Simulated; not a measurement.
F on the 1x1 (111) surface of fcc Pd, one in a 1x1 cell, energies for each (6.7 Å²). Energies are against ½ F2(g), without zero-point or thermal terms; each row is named by its start. The slab has four Pd layers, the lower two fixed. Symmetry was kept in relaxation, so that atoms could move sideways only from the bridge start.

Calculation: PBE (plane waves to 420 eV, PAW).

Problem. Which start ends lowest in energy, given that only the bridge start let F and the upper Pd layers shift sideways?
A) hollow Pd-Pd-Pd over Pd at depth 4.5 Å
B) top Pd
C) bridge Pd-Pd (span 2.8 Å)
D) hollow Pd-Pd-Pd over Pd at depth 2.3 Å

Solution. C, bridge Pd-Pd (span 2.8 Å). In this run the whole top Pd layer slid sideways by about 0.4 Å, which symmetry forbade in the other three, so the order isn't that of sites on an undistorted surface. Adsorption energies: bridge Pd-Pd (span 2.8 Å) -1.52 eV; hollow Pd-Pd-Pd over Pd at depth 4.5 Å -1.40 eV; top Pd -1.37 eV; hollow Pd-Pd-Pd over Pd at depth 2.3 Å -1.23 eV.
